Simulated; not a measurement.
Base system: Nb in the bcc (W type) structure (space group Im-3m, No. 229; a = 3.310 Å).

(Cell as relaxed with PBE.)

Levels (PAW): PBE (420 eV, no SOC); r2SCAN (500 eV, no spin-orbit coupling).

Each level relaxes its own structure.

| base | PBE | r2SCAN |
|---|---|---|
| volume per atom | 18.13 Å³ | 18.01 Å³ |
| lattice parameter a | 3.310 Å | 3.303 Å |
| band gap | zero | zero |

Modification: Zr takes the place of Nb on all its sites; the structure is relaxed again.

| quantity | PBE | r2SCAN |
|---|---|---|
| shortest interatomic distance | 3.094 Å | [?] |
| band gap | zero | [?] |

Question: Predict the r2SCAN column.

Answer: 
- shortest interatomic distance, r2SCAN: 3.101 Å
- band gap, r2SCAN: zero

PBE's shortest interatomic distance lies 0.0061 Å below r2SCAN's (0.2 %); the two agree on the band gap. Neither level is exact; r2SCAN is the comparison here, not a measurement.

Stability against distortions was not tested. The final runs are not spin-polarised. This is not the structure that Zr has at room temperature and ambient pressure.
